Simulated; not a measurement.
Start of a relaxation of monoclinic HfO2 strained to diamond (strained as in a stack):

```xyz
12
Lattice="5.0509 0.0000 0.0000 0.0000 5.0509 0.0000 -0.8791 0.0000 5.3456" Properties=species:S:1:pos:R:3 pbc="T T T"
Hf     0.7700     2.3089     3.7867
Hf     3.4019     2.7420     1.5589
Hf     2.9623     4.8344     4.2316
Hf     1.2095     0.2166     1.1139
O     -0.4069     0.8659     4.5358
O      4.5788     4.1850     0.8098
O      4.1393     3.3914     3.4826
O      0.0326     1.6596     1.8630
O      1.4103     3.7518     5.2208
O      2.7615     1.2991     0.1248
O      2.3220     1.2264     2.7976
O      1.8499     3.8246     2.5480
```

Method: PBE (plane waves to 420 eV, PAW). Spin–orbit coupling is left out. Its k-point mesh 6×5×5, Fermi–Dirac width 0.01 eV.

Held fixed: cell quantities a, b, gamma; free forces relaxed under 0.02 eV/Å.

**Question.** What does it relax into, and how much energy is released?

**Answer.** The energy falls by 0.068 eV, and the end has space group P2_1/c, which the start had and the run cannot lower.

```xyz
12
Lattice="5.0509 0.0000 0.0195 0.0000 5.0509 0.0000 -0.8584 0.0000 5.4098" Properties=species:S:1:pos:R:3 pbc="T T T"
Hf     0.7813     2.3193     3.8443
Hf     3.4112     2.7316     1.5850
Hf     2.9820     4.8448     4.2899
Hf     1.2105     0.2062     1.1394
O     -0.4467     0.9710     4.6958
O      4.6392     4.0799     0.7335
O      4.2100     3.4965     3.4384
O     -0.0175     1.5544     1.9909
O      1.4203     3.7627     5.2601
O      2.7722     1.2882     0.1692
O      2.3430     1.2373     2.8741
O      1.8495     3.8137     2.5552
```
